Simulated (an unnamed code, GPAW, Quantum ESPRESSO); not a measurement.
## One structure in several programs: FeAl (Pm-3m, 2 atoms in the cell)

Relaxation of cell and atoms.

```xyz
2
Lattice="2.9100 0.0000 0.0000 0.0000 2.9100 0.0000 0.0000 0.0000 2.9100" Properties=species:S:1:pos:R:3 pbc="T T T"
Al     1.4550     1.4550     1.4550
Fe     0.0000     0.0000     0.0000
```

Shared settings, as the unnamed code writes them: kpoints.mp_grid.grid = 11 11 11; scf.occupations.method = fermi_dirac; scf.occupations.width = 0.1 eV. Potentials and cutoffs stand in the table.

| code | model | final volume (Å³/atom) | cutoff |
|---|---|---|---|
| unnamed code | PBE, default PAW files | 11.84 | default |
| Quantum ESPRESSO | PBE, PSlibrary ultrasoft (PBE) pseudopotentials | 11.84 | 55 Ry |
| GPAW | PBE, GPAW PAW datasets PBE (gpaw-data 1.0.1) | 11.91 | 850 eV |

Spin polarisation is off in all three programs. PBE makes ordered FeAl ferromagnetic, so these are volumes of the nonmagnetic state, not of PBE's ground state.

The spread over the programs that give each value: final volume within 0.07 Å³/atom.

The programs treat the finite-basis stress differently while the cell relaxes: the unnamed code adds an estimate of it.

The starting cell has typed, rounded lattice constants, without a prior relaxation at this level.

Keys are those of the unnamed code.
